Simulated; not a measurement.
Defect migration in LaCl3 (P6_3/m): interstitial Cu, charge state +1. Calculation: PBE, PAW (plane waves to 420 eV).

64-site cell at the relaxed PBE lattice, the Γ point alone, smearing 0.01 eV, spin-restricted, no finite-size correction. No zero-point or tunnelling terms. Spin-orbit coupling is left out. The charge state is imposed; whether it is stable for some Fermi level was not computed. Sites that were not tried may lie lower.

Barriers: single points on a 2×2×2 k-point mesh shifted by half a step along c at the bands' geometries.

Relaxed starting cell (atoms counted from 1):

```xyz
65
Lattice="15.1958 0.0000 0.0000 -7.5979 13.1599 0.0000 0.0000 0.0000 8.7693" Properties=species:S:1:pos:R:3 pbc="T T T"
La     3.7752     2.1341     3.2496
La     3.7885     2.1241     7.7101
La     0.0076     8.8170     3.2471
La     0.0061     8.8121     7.7089
La    11.3538     2.1702     3.2818
La    11.3548     2.1711     7.6790
La     7.6096     8.7836     3.2802
La     7.6095     8.7862     7.6787
La    -0.0681     4.3989     1.1021
La    -0.1028     4.2673     5.4773
La    -3.8004    10.9389     1.0943
La    -3.7916    10.9440     5.4792
La     7.5769     4.3924     1.0960
La     7.6852     4.4444     5.4806
La     3.8198    10.9733     1.0963
La     3.8150    10.9756     5.4796
Cl     1.9556     4.5261     3.2885
Cl     1.9736     4.5356     7.6784
Cl    -1.8146    11.1569     3.2929
Cl    -1.8149    11.1568     7.6656
Cl     9.5857     4.5785     3.2673
Cl     9.5870     4.5789     7.6933
Cl     5.7842    11.1612     3.2910
Cl     5.7839    11.1613     7.6687
Cl     1.7932     1.9880     1.0902
Cl     1.8250     1.9922     5.4850
Cl    -1.9721     8.5723     1.0950
Cl    -1.8971     8.5622     5.4794
Cl     9.3638     1.9992     1.0964
Cl     9.3908     2.0090     5.4800
Cl     5.6261     8.5973     1.0942
Cl     5.6080     8.5812     5.4802
Cl     4.6046     3.9795     1.0942
Cl     4.5753     4.1529     5.4802
Cl     0.8159    10.6085     1.0940
Cl     0.8475    10.5436     5.4799
Cl    12.2058     4.0043     1.0968
Cl    12.1885     3.9910     5.4790
Cl     8.4416    10.5856     1.0949
Cl     8.4380    10.5821     5.4791
Cl    -0.8560     2.5458     3.2688
Cl    -0.8515     2.5516     7.6926
Cl    -4.6043     9.1466     3.2939
Cl    -4.6043     9.1458     7.6648
Cl     6.7169     2.6315     3.3439
Cl     6.7272     2.6271     7.6204
Cl     2.9653     9.1541     3.2709
Cl     2.9656     9.1527     7.6892
Cl    -1.1256     6.0105     3.3279
Cl    -1.1219     6.0064     7.6343
Cl    -4.9480    12.5720     3.2839
Cl    -4.9470    12.5694     7.6745
Cl     6.4581     6.0286     3.2928
Cl     6.4559     6.0280     7.6678
Cl     2.6350    12.5765     3.2918
Cl     2.6354    12.5762     7.6682
Cl     4.9720     0.5554     1.0966
Cl     4.9407     0.6130     5.4779
Cl     1.1440     7.1394     1.0966
Cl     1.3108     7.0866     5.4850
Cl    12.5236     0.5753     1.0946
Cl    12.5318     0.5813     5.4810
Cl     8.7509     7.1552     1.0943
Cl     8.7788     7.1717     5.4804
Cu     3.0295     5.7199     5.5954
```
Cell charge +1.

End state 1 differs by these moves (Å; atoms that move under 0.08 Å are left out):

```
atom  element     Δx     Δy     Δz
----  -------  -----  -----  -----
2          La   0.06  -0.08  -0.03
8          La  -0.02   0.09  -0.01
10         La   0.07   0.14  -0.03
13         La   0.06  -0.06   0.04
14         La  -0.03  -0.10  -0.04
18         Cl   0.14   0.14  -0.01
34         Cl   0.08  -0.18  -0.01
42         Cl   0.09   0.08  -0.02
45         Cl   0.06  -0.09  -0.05
46         Cl   0.06  -0.05   0.05
54         Cl  -0.17   0.01   0.01
58         Cl   0.02  -0.08  -0.02
60         Cl  -0.16   0.06  -0.02
63         Cl  -0.07  -0.03  -0.05
64         Cl  -0.09  -0.03   0.05
65         Cu   1.13  -0.24   1.96
```

### Question
What is the computed forward and backward barriers to end state 1 (PBE, PAW)?

### Answer
forward 0.27 eV, backward 0.27 eV; at the saddle point atom 65 has neighbours 2 Cl at 2.34, 2 Cl at 2.67 Å. The program found a first-order saddle point.
